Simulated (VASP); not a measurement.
**AlN: stress against strain**

AlN (zinc blende, F-43m, 10.486 Å³/atom and stress up to 0.13 GPa in the relaxed cell, cube axes along x, y and z) under a strain ε along a cube axis (axis z), the other axes held. PBEsol in VASP (plane waves, PAW), 600 eV, 12×12×12 Γ-centred mesh, Gaussian smearing 0.05 eV; ions are relaxed, or left where forces stay under 0.02 eV/Å, within the symmetry of each cell. Stress is positive for a compressed cell.

Here s stands for strain and y for stress zz.

```
strain (%)  stress zz (GPa)
----------  ---------------
-3.00                     ?
-1.50                  4.21
-1.00                  2.76
-0.50                  1.31
0.00                  -0.13
0.50                  -1.57
1.00                  -3.00
1.50                  -4.43
```

Fit y against s with a straight line, and predict the withheld value at s = -3.00.

Means: s 0, y -0.121. About the means, the sum of products is -20.160 and the sum of squares of s is 7.0000; the slope is their ratio. Least squares gives y = -0.121 - 2.8800·s. Residuals (row less fit): 0.011, 0.001, -0.009, -0.009, -0.009, 0.001, 0.011; standard error 0.010 (degrees of freedom: 5). The slope gives the elastic constant C11 = 288.0 ± 0.4 GPa (± standard error of the fit, which holds the terms cut off). At the withheld row, y = -0.121 - 2.8800 × (-3.0) = 8.519 GPa. The calculation gives 8.59 GPa, 0.071 GPa above the prediction (0.5 % of the range of y in the table). The row lies outside the fitted rows, so this is an extrapolation. From the scatter of the fitted rows alone, a prediction at this place has a standard error of 0.015 GPa, so the miss is 4.7 times that.

A polynomial of degree 2 through the 12 other runs of the series gives 8.59 there, so most of the miss is curvature that the fit leaves out. AlN is here a metastable form; wurtzite is the usual one. Rows are the converged runs of the series near zero and its far end, less any whose ions stayed unrelaxed beside relaxed ones; series whose fitted rows scatter by over a few per cent of the range, as at a crossing or softening among them, aren't shown in this form. Most that stay on the fit to the last digits aren't either.
